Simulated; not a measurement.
Consider a 20-atom cell of (Ba,Pb)TiO3 started in the perovskite structure, site fractions Ba 0.250, Pb 0.750, short-range order -0.33 in the first shell of the mixed sites (0 is random, a negative value favours unlike neighbours), space group Amm2 at the end, an ordered arrangement that its symmetry holds. Its relaxed cell:

```yaml
crystal:
  lattice:
    - [3.86011, 4.75886, -0.00115]
    - [-3.85969, 4.75919, -0.00117]
    - [-0.00001, 0.00175, 7.72023]
  atoms:
    - { symbol: Pb, position: [0.93436, 0.93499, 0.99877] }
    - { symbol: Ba, position: [0.96975, 0.97037, 0.49878] }
    - { symbol: Pb, position: [0.43200, 0.43264, 0.99877] }
    - { symbol: Pb, position: [0.43024, 0.43087, 0.49877] }
    - { symbol: Ti, position: [0.46997, 0.96287, 0.24883] }
    - { symbol: Ti, position: [0.46997, 0.96287, 0.74871] }
    - { symbol: Ti, position: [0.96223, 0.47061, 0.24883] }
    - { symbol: Ti, position: [0.96223, 0.47061, 0.74871] }
    - { symbol: O, position: [0.52155, 0.02280, 0.99876] }
    - { symbol: O, position: [0.50837, 0.01947, 0.49876] }
    - { symbol: O, position: [0.02217, 0.52218, 0.99876] }
    - { symbol: O, position: [0.01884, 0.50900, 0.49876] }
    - { symbol: O, position: [0.28198, 0.78433, 0.25035] }
    - { symbol: O, position: [0.28199, 0.78433, 0.74718] }
    - { symbol: O, position: [0.78370, 0.28261, 0.25035] }
    - { symbol: O, position: [0.78369, 0.28262, 0.74718] }
    - { symbol: O, position: [0.26779, 0.26842, 0.24809] }
    - { symbol: O, position: [0.26779, 0.26842, 0.74942] }
    - { symbol: O, position: [0.76879, 0.76942, 0.24611] }
    - { symbol: O, position: [0.76879, 0.76942, 0.75140] }
```

These are PBE (plane waves to 420 eV, PAW) values and carry that method's errors; PBE overstretches the polar axis of tetragonal PbTiO3 and its like, and the gap here is for such a stretched cell. No spin–orbit coupling; the runs are not spin-polarised; with elements this heavy it can move edges by tenths of an eV. Its k-point mesh 4×4×3, Fermi–Dirac width 0.01 eV.

Predict the alloy's gap in this cell.

PBE gap over the mesh and listed points off it: 2.19 eV
